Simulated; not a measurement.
# Cd2SnO4, pressure series

Start from Cd2SnO4 (space group Pbam, No. 55; a = 5.5712 Å, b = 9.9287 Å, c = 3.1994 Å).

Cell and atoms are relaxed at each pressure.

Computed with PBEsol, no SOC.

```tsv
change	smallest direct gap	band gap	electron mass	width of the top valence band	shortest interatomic distance
base	0.50 eV	0.48 eV	0.15 mₑ along a, 0.12 mₑ along b, 0.14 mₑ along c (at Γ)	0.50 eV	2.061 Å
pressure −2 GPa	0.45 eV	0.43 eV	0.15 mₑ along a, 0.12 mₑ along b, 0.13 mₑ along c (at Γ)	0.48 eV	2.067 Å
pressure 1.5 GPa	0.54 eV	0.51 eV	0.16 mₑ along a, 0.13 mₑ along b, 0.14 mₑ along c (at Γ)	0.52 eV	2.056 Å
pressure 3 GPa	0.57 eV	0.55 eV	0.16 mₑ along a, 0.13 mₑ along b, 0.14 mₑ along c (at Γ)	0.54 eV	2.051 Å
pressure 7.5 GPa	0.67 eV	0.63 eV	0.18 mₑ along a, 0.14 mₑ along b, 0.16 mₑ along c (at Γ)	0.59 eV	2.039 Å
```

Load acts through the strain it causes; cell and atoms are relaxed under it. Effective masses come from finite differences of ±0.01 Å⁻¹. Stability against distortions was not tested. No other phases were tried under pressure.
